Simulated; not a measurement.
The parent structure is SrVHO2 (space group P4/mmm, No. 123; a = 3.843 Å, c = 3.638 Å; the known oxyhydride SrVO2H, here with its computed non-magnetic cell). Axes: x, y, z lie along a, b, c of the conventional cell.

Structures relaxed with PBEsol, no SOC.

Base:

Simulated powder pattern, Co Kα, λ = 1.79026 Å (kinematic, ideal powder, no thermal factors, no anomalous dispersion; the 14 strongest lines at most, above 2 %, up to 2θ = 90°):

```
2θ (°)  I/Imax (%)    hkl
------  ----------  -----
26.94          8.6  (100)
38.46           33  (110)
39.60          100  (101)
48.55           16  (111)
55.52           29  (200)
58.95           12  (002)
62.77          2.1  (210)
70.34           36  (211)
72.61           11  (112)
82.41          8.6  (220)
85.31           16  (202)
```

After one change:

Simulated powder pattern, Co Kα, λ = 1.79026 Å (kinematic, ideal powder, no thermal factors, no anomalous dispersion; the 14 strongest lines at most, above 2 %, up to 2θ = 90°):

```
2θ (°)  I/Imax (%)
------  ----------
38.62           63
38.91           62
39.20          100
39.91           95
39.93           95
40.15           94
55.61           55
56.36           53
59.09           46
69.78           18
70.18           18
70.59           18
71.00           17
71.08           17
```

Question: Name the change that was made.
A) uniaxial stress, 0.5 GPa compression along z
B) isotropic strain +1.20 %
C) tensor shear ε_xy = −3.47 %
D) strain tensor (xx, yy, zz, yz, xz, xy) = (−1.36, −0.12, −0.19, −1.16, −0.03, +0.36) %

Answer: D, strain tensor (xx, yy, zz, yz, xz, xy) = (−1.36, −0.12, −0.19, −1.16, −0.03, +0.36) %. Its volume per atom is 10.57 Å³ against 10.75 Å³, and its space group is P-1 (No. 2).

Stability under load was not tested beyond the relaxation. Seeded moments were not kept for the base. No Hubbard U is applied, and correlation can decide whether such a compound is a metal. The final runs are not spin-polarised and give a metal, whereas the real compound is an antiferromagnetic insulator. Its order does not fit in the one-formula cell used here, so the computed cell and line positions can differ from measured ones.
